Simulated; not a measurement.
**Generalised stacking-fault line: LiF (rock salt), {110} plane, cut in the gap of 1.44 Å between FLi and FLi layers, slip along 1/2<110>**

Computed with PBE (plane waves to 420 eV, PAW).

One fault in a tilted periodic cell of 10 layers (14.383 Å high, held); atoms relax along the normal alone, which with the held height raises the peaks somewhat. Slip vector 2.877 Å long. k-points: Γ-centred 7×9×2 mesh; occupations: Fermi-Dirac, 0.050 eV; spin polarisation not allowed. Spin-orbit coupling is left out.

(fraction of slip, γ (mJ/m²)): (0.000, 0); (0.083, 55); (0.167, 149); (0.250, 223); (0.333, 271); (0.417, 298); (0.500, 306); (0.583, 298); (0.667, 271); (0.750, 222); (0.833, 149); (0.917, 55)

```
Property                                                                                           Result
--------------------------------------------------------------------------  -----------------------------
highest fault energy on the line                                            306 mJ/m² at 0.50 of the slip
inner minima (faults that can rest on this line)                              none on the points computed
steepest rise (ideal shear stress of rigid slip, from neighbouring points)                        3.9 GPa
pressure of the held cell at the peak                                                            1.94 GPa
```
